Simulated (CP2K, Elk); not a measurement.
A CP2K input for a self-consistent single point of PtTe₂ (P-3m1, 3 atoms in the cell) (DFT PBE, GPW, DZVP-MOLOPT-SR-GTH basis, GTH-PBE potentials (GTH_POTENTIALS)):

```
&GLOBAL
  PROJECT run
  RUN_TYPE ENERGY_FORCE
  PRINT_LEVEL LOW
&END GLOBAL
&FORCE_EVAL
  METHOD Quickstep
  STRESS_TENSOR ANALYTICAL
  &DFT
    BASIS_SET_FILE_NAME BASIS_MOLOPT
    POTENTIAL_FILE_NAME GTH_POTENTIALS
    &QS
      METHOD GPW
      EPS_DEFAULT 1E-11
    &END QS
    &MGRID
      CUTOFF 500
      REL_CUTOFF 40
      NGRIDS 5
    &END MGRID
    &SCF
      SCF_GUESS ATOMIC
      EPS_SCF 1E-6
      MAX_SCF 100
      ADDED_MOS 6
      &DIAGONALIZATION
        ALGORITHM STANDARD
      &END DIAGONALIZATION
      &MIXING
        METHOD BROYDEN_MIXING
        ALPHA 0.2
        NBUFFER 8
        BETA 1
      &END MIXING
      &SMEAR ON
        METHOD GAUSSIAN
        SIGMA [eV] 0.2
      &END SMEAR
    &END SCF
    &KPOINTS
      SCHEME MONKHORST-PACK 10 10 7
      GAMMA_CENTERED T
    &END KPOINTS
    &XC
      &XC_FUNCTIONAL PBE
      &END XC_FUNCTIONAL
    &END XC
    &PRINT
      &MO
        EIGENVALUES T
        OCCUPATION_NUMBERS T
        NDIGITS 8
        FILENAME mo
        &EACH
          QS_SCF 0
        &END EACH
        ADD_LAST NUMERIC
      &END MO
      &MULLIKEN OFF
      &END MULLIKEN
    &END PRINT
  &END DFT
  &SUBSYS
    &CELL
      A 3.94940000 0.00000000 0.00000000
      B -1.97470000 3.42028100 0.00000000
      C 0.00000000 0.00000000 5.11560000
      PERIODIC XYZ
    &END CELL
    &COORD
      SCALED
      Te       0.33333333     0.66666667     0.25400000
      Te       0.66666667     0.33333333     0.74600000
      Pt       0.00000000     0.00000000     0.00000000
    &END COORD
    &KIND Te
      BASIS_SET DZVP-MOLOPT-SR-GTH-q6
      POTENTIAL GTH-PBE-q6
    &END KIND
    &KIND Pt
      BASIS_SET DZVP-MOLOPT-SR-GTH-q18
      POTENTIAL GTH-PBE-q18
    &END KIND
  &END SUBSYS
  &PRINT
    &FORCES ON
    &END FORCES
    &STRESS_TENSOR ON
    &END STRESS_TENSOR
  &END PRINT
&END FORCE_EVAL
```

Give the Elk input for the same structure, mesh, smearing and functional.

This is the input that was run; spellings and numerical settings could be chosen otherwise.

```
tasks
  0

xctype
  20

tforce
  .true.

rgkmax
  8.0

gmaxvr
  18.0

lmaxapw
  10

lmaxo
  8

nxlo
  2

lorbcnd
  .true.

lradstp
  2

nrmtscf
  2.0

rmtscf
  0.88

lmaxi
  4

stype
  0

swidth
  0.00734986

maxscl
  100

scale
  1.889726125

avec
    1.9747000780   -3.4202808649    0.0000000000
    1.9747000780    3.4202808649    0.0000000000
    0.0000000000    0.0000000000    5.1156000000

atoms
  2
  'Te.in'
  2
  0.3333333333  0.6666666667  0.2540000000    0.0 0.0 0.0
  0.6666666667  0.3333333333  0.7460000000    0.0 0.0 0.0
  'Pt.in'
  1
  0.0000000000  0.0000000000  0.0000000000    0.0 0.0 0.0

ngridk
  10 10 7
```

Basis settings and potentials, where a program has them, do not carry over. This input uses DFT, PBE, all-electron FP-LAPW, Elk's shipped species files, APW+lo basis with extra local orbitals.

The starting cell has typed, rounded lattice constants, without a prior relaxation at this level. For this run, on top of that: lattice scaled by 0.98.
